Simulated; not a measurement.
**InHO2 (space group Pnnm, No. 58; a cell from a computed database, its experimental status unchecked)**

```
CELL_PARAMETERS angstrom
      4.51956     0.00000     0.00000
      0.00000     5.27248     0.00000
      0.00000     0.00000     3.28650
ATOMIC_POSITIONS crystal
  In 0.50000 0.50000 0.50000
  In 0.00000 0.00000 0.00000
  H  0.50000 0.00000 0.50000
  H  0.00000 0.50000 0.00000
  O  0.27977 0.86930 0.50000
  O  0.72023 0.13070 0.50000
  O  0.77977 0.63070 0.00000
  O  0.22023 0.36930 0.00000
```

The values are results of an electronic-structure code, r2SCAN, PAW, cutoff 500 eV, no SOC, earlier PAW set, not measurements. Γ-centred 7×6×10 mesh, Fermi–Dirac width 0.05 eV.

- Volume per atom = 9.79 Å³
- Density = 6.27 g/cm³
- Band gap = 2.68 eV, direct at Γ
- Electron mass = 0.25 mₑ along a, 0.25 mₑ along b, 0.26 mₑ along c
- Lowest conduction-band minima above the VBM = Γ 2.68 eV
- Total energy = -1691.506 eV/atom (σ→0; compares only within this code and set-up)

Effective masses come from finite differences of ±0.01 Å⁻¹. Symmetry holds each H midway between two O atoms, 1.21 Å from each. Off-centre H, with one short and one long O–H distance, was not tried and may be lower in energy. No phonon test of stability was made.
